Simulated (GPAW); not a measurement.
A self-consistent single point of CoNiSb (P3m1, 9 atoms in the cell) with GPAW.

Method of the run: PBEsol, GPAW PAW datasets PBEsol (made by gpaw-setup) (plane waves; GPAW).

```
CoNiSb
1.0
    4.01580     0.00000     0.00000
   -2.00790     3.47778     0.00000
    0.00000     0.00000     9.87652
Co Ni Sb
3 3 3
Direct
  0.33333   0.66667   0.25791
  0.33333   0.66667   0.74296
  0.33333   0.66667   0.99260
  0.33333   0.66667   0.49074
  0.00000   0.00000   0.11407
  0.00000   0.00000   0.38642
  0.00000   0.00000   0.86067
  0.66667   0.33333   0.18950
  0.66667   0.33333   0.59012
```
Moments meant for the start (each program seeds them in its own way; μB, in the order of the atoms Co Co Co Ni Ni Ni Sb Sb Sb): 3.0 0.0 3.0 0.0 0.0 0.0 0.0 0.0 0.0.

Reference input (self-consistent single point, DFT PBEsol, plane waves, GPAW PAW datasets PBEsol (made by gpaw-setup)): spinpol = true; mode = pw; ecut = 800 eV; xc = PBEsol; kpts = 5 5 2; mesh shift (steps) = 0 0 0; occupations.name = methfessel-paxton; occupations.width = 0.05 eV; occupations.order = 0; nbands = -17; convergence.density = 1e-05 e/electron; convergence.energy = 1e-05 eV/electron. This run's input differs from it in these lines:

```diff
@@ -24,3 +24,3 @@
             xc='PBEsol',
-            kpts={'size': (5, 5, 2), 'gamma': True},
+            kpts=(3, 3, 1),
             occupations={'name': 'methfessel-paxton', 'width': 0.05, 'order': 0},
```

Output (repeated stretches shortened):

```
     iter     time        total  log10-change:  magmom
                         energy   eigst   dens
iter:   1 --:--:--   -68.401030                   +6.0081
iter:   2 --:--:--   -67.228528   -0.22  -1.38    +5.0114
iter:   3 --:--:--   -66.115146   -0.96  -1.43    +4.4695
iter:   4 --:--:--   -65.463346   -1.23  -1.52    +3.9057
iter:   5 --:--:--   -65.114604   -2.05  -1.59    +3.6904
   [... 10 lines left out ...]
iter:  16 --:--:--   -64.893572   -4.06  -2.72    +3.5609
iter:  17 --:--:--   -64.895458   -4.55  -2.79    +3.5600
iter:  18 --:--:--   -64.896911   -4.28  -2.86    +3.5598
   [... lines left out ...]
iter: 150 --:--:--   -64.890055   -3.14  -2.73    +3.5567

Did not converge!

Here are some tips:

1) Make sure the geometry and spin-state is physically sound.
2) Use less aggressive density mixing.
3) Solve the eigenvalue problem more accurately at each scf-step.
4) Use a smoother distribution function for the occupation numbers.
5) Try adding more empty states.
6) Use enough k-points.
7) Don't let your structure optimization algorithm take too large steps.
8) Solve the Poisson equation more accurately.
9) Better initial guess for the wave functions.

See details here:

    https://gpaw.readthedocs.io/documentation/convergence.html
Traceback (most recent call last):
   [... frames left out ...]
gpaw.KohnShamConvergenceError: Did not converge!  See text output for help.
```

The run ended unconverged after 150 iterations. 

The starting cell comes from a database of computed structures (which also holds hypothetical and non-ambient phases and stackings), without a prior relaxation at this level.

Cost on one core of a shared machine: roughly 20 min.
